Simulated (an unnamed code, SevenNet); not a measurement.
For ScCl3 (R-3, No. 148), the machine-learned potential SevenNet-0 (trained on PBE and PBE+U data) gives:

| Property | Result |
|---|---|
| lattice parameter a | 6.492 Å |
| c axis length | 22.402 Å |

**Question.** What does r²SCAN-D4 (PAW; the unnamed code) give for the same quantities?

**Answer.** 
- lattice constant a: 6.371 Å (decreases by 1.9 %)
- lattice parameter c: 17.800 Å (drops by 21 %)

Changes are worked out from the printed values.

Unless a cell is named, each level is at its own relaxed cell (SevenNet-0 34.06, r²SCAN-D4 26.07 Å³/atom).

Caveats: ScCl3 is layered, and SevenNet-0's longer c is a wider gap between nearly unchanged layers, as expected from training data without a dispersion correction; the cell moved over 20 % in volume from its start (SevenNet-0). The unnamed code's density-functional and Hartree–Fock values are scalar-relativistic unless marked +SOC, with PAW data made under PBE.
